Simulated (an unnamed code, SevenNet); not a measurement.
**BeSO₄ (I-4, No. 82): properties by level of theory**

```csv
level (code),lattice constant a (Å),c axis length (Å)
SevenNet-0 (SevenNet),4.605,6.931
PBE (unnamed code),4.606,?
r²SCAN (unnamed code),4.493,?
r²SCAN-D4 (unnamed code),?,?
```

Task: Some entries are withheld; supply them.

Result: 
- PBE (unnamed code), c axis length (Å): 6.976
- r²SCAN (unnamed code), c axis length (Å): 6.915
- r²SCAN-D4 (unnamed code), lattice constant a (Å): 4.440
- r²SCAN-D4 (unnamed code), c axis length (Å): 6.906

The unnamed code's density-functional and Hartree–Fock values are scalar-relativistic unless marked +SOC, with PAW data made under PBE.
